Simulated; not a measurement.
Pb, response to strain

Base system: Pb in the fcc (Cu type) structure (space group Fm-3m, No. 225; a = 4.934 Å; relaxed with 0.1 eV smearing). Axes: x, y, z lie along the cube axes.

Strains are applied to the cell and any free atomic positions relax; under biaxial strain the out-of-plane vector relaxes too.

Computed with PBEsol/PAW, no spin-orbit coupling.

Notes on the quantities. energy relative to the base: free energy F; pressure: mean of the normal stresses, compression positive.

```csv
variant,energy relative to the base,pressure,space group,volume per atom
base,0 meV/atom,0.0 GPa,Fm-3m (No. 225),30.03 Å³
"biaxial strain −1.96 %, plane normal [001], relaxed out of plane",+2.6 meV/atom,0.5 GPa,I4/mmm (No. 139),29.75 Å³
"biaxial strain −0.68 %, plane normal [001], relaxed out of plane",+0.3 meV/atom,0.2 GPa,I4/mmm (No. 139),29.92 Å³
"biaxial strain +1.99 %, plane normal [110], relaxed out of plane",+4.8 meV/atom,-0.9 GPa,Immm (No. 71),30.64 Å³
"biaxial strain +1.17 %, plane normal [111], relaxed out of plane",+1.9 meV/atom,-0.6 GPa,R-3m (No. 166),30.41 Å³
"biaxial strain +3.84 %, plane normal [111], relaxed out of plane",+17 meV/atom,-1.5 GPa,R-3m (No. 166),31.22 Å³
uniaxial strain ε_xx = +2.87 %,+4.1 meV/atom,-1.2 GPa,I4/mmm (No. 139),30.89 Å³
uniaxial strain ε_yy = −1.69 %,?,?,I4/mmm (No. 139),29.52 Å³
tensor shear ε_yz = +0.58 %,+0.3 meV/atom,0.0 GPa,Immm (No. 71),30.03 Å³
tensor shear ε_xy = +3.00 %,+6.8 meV/atom,0.2 GPa,Immm (No. 71),30.00 Å³
```

### Question
Complete the table.

### Answer

- uniaxial strain ε_yy = −1.69 %, energy relative to the base: +1.6 meV/atom
- uniaxial strain ε_yy = −1.69 %, pressure: 0.8 GPa

A biaxial case was relaxed in a doubled cell and then solved in the primitive one. Whether these cells are dynamically stable was not tested.
